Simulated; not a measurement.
Take MgO in the rock salt structure (space group Fm-3m, No. 225; a = 4.254 Å) as the base.

Method: Kohn–Sham DFT with the PBE functional, run with PAW and 420 eV plane waves, scalar-relativistic without spin-orbit coupling.

One change was made to it. Results:

```csv
quantity,base,after
lattice parameter a,4.254 Å,4.273 Å
band gap,4.46 eV,4.33 eV
width of the top valence band,1.71 eV,1.69 eV
```

**Question.** Name the change that was made.
A) pressure 4.5 GPa
B) pressure −1 GPa
C) pressure 15 GPa
D) pressure −2 GPa
E) pressure 2.1 GPa

**Answer.** D, pressure −2 GPa. For comparison, the band gap in the other runs: pressure 4.5 GPa gives 4.73 eV; pressure −1 GPa gives 4.40 eV; pressure 15 GPa gives 5.30 eV; pressure 2.1 GPa gives 4.59 eV.

Load acts through the strain it causes; cell and atoms are relaxed under it. Whether these cells are dynamically stable was not tested. Competing high-pressure phases were not computed.
